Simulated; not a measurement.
Structures of equal composition on the (111)A surface of 3C silicon carbide (Si plane on top): (√3x√3)R30° B adatom at H3; (√3x√3)R30° B adatom at T4. The slabs share one bottom face, and each structure is named by its start. These are constructed structures in small cells; real faces may alloy, dewet or reconstruct in larger ones, and not all known structures of the face are among them. Slabs of about 10 Å with all that they carry, Fermi-Dirac smearing of 0.025 eV. Bottom of the slabs: H caps. Relaxed from the named starts with such symmetry as they have, on meshes of like density; energies extrapolated to zero smearing; no spin-orbit coupling, no U. Spin-polarised runs, if any, are marked in brackets, and their order is one that fits the cell; the others ran without spin. Where a second, spin-polarised start was run, the lower counts.

Host crystal: 3C silicon carbide, with a band gap (PBE, scalar-relativistic without spin-orbit coupling).

The numbers are results of PBE (plane waves to 420 eV, PAW), not measurements.

Problem. Rank these by energy per 1x1 cell (lowest first), as PBE gives it.

Solution. (√3x√3)R30° B adatom at T4 (0.000 eV, gap 2.06 eV on the mesh), (√3x√3)R30° B adatom at H3 (0.599 eV, gap 0.99 eV on the mesh)
